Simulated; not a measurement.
## YN: response to strain

Base system: YN in the rock salt structure (space group Fm-3m, No. 225; a = 4.906 Å). Axes: x, y, z lie along the cube axes.

Strains are applied to the cell and any free atomic positions relax.

Levels (PAW): PBE (420 eV, no SOC); r2SCAN (500 eV, no spin-orbit coupling).

The base cell above is that of PBE; each level relaxes its own structures.

```csv
case,"pressure, PBE","pressure, r2SCAN"
isotropic strain −3.72 %,23.0 GPa,24.4 GPa
isotropic strain +0.55 %,-2.53 GPa,-2.70 GPa
isotropic strain +0.86 %,-3.88 GPa,-4.13 GPa
"strain tensor (xx, yy, zz, yz, xz, xy) = (−1.58, +0.49, −0.03, +0.64, +1.53, −0.11) %",1.99 GPa,2.11 GPa
"strain tensor (xx, yy, zz, yz, xz, xy) = (−1.09, −0.53, +1.04, −0.66, −1.16, +1.78) %",1.11 GPa,1.17 GPa
```

The two levels differ by at most about 1.4 GPa. They put the cases in the same order.

The mesh was chosen for an insulator and is coarse for the gapless case. Whether these cells are dynamically stable was not tested. The final runs are not spin-polarised.
